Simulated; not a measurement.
## InP: response to strain

Start from InP in the zinc blende structure (space group F-43m, No. 216; a = 5.960 Å). Axes: x, y, z lie along the cube axes.

Strains are applied to the cell and any free atomic positions relax; under biaxial strain the out-of-plane vector relaxes too.

Calculations: PBE, without spin-orbit coupling.

Candidates:
(a) biaxial strain +0.42 %, plane normal [111], relaxed out of plane
(b) biaxial strain +0.83 %, plane normal [111], relaxed out of plane
(c) biaxial strain −1.25 %, plane normal [111], relaxed out of plane
(d) biaxial strain −2.08 %, plane normal [111], relaxed out of plane

Notes on the quantities. energy relative to the base: free energy F.

Q: Order them by energy relative to the base, highest first.

A: (d) biaxial strain −2.08 %, plane normal [111], relaxed out of plane (+9.6 meV/atom), (c) biaxial strain −1.25 %, plane normal [111], relaxed out of plane (+3.4 meV/atom), (b) biaxial strain +0.83 %, plane normal [111], relaxed out of plane (+1.4 meV/atom), (a) biaxial strain +0.42 %, plane normal [111], relaxed out of plane (+0.4 meV/atom)

No phonon test of stability was made.
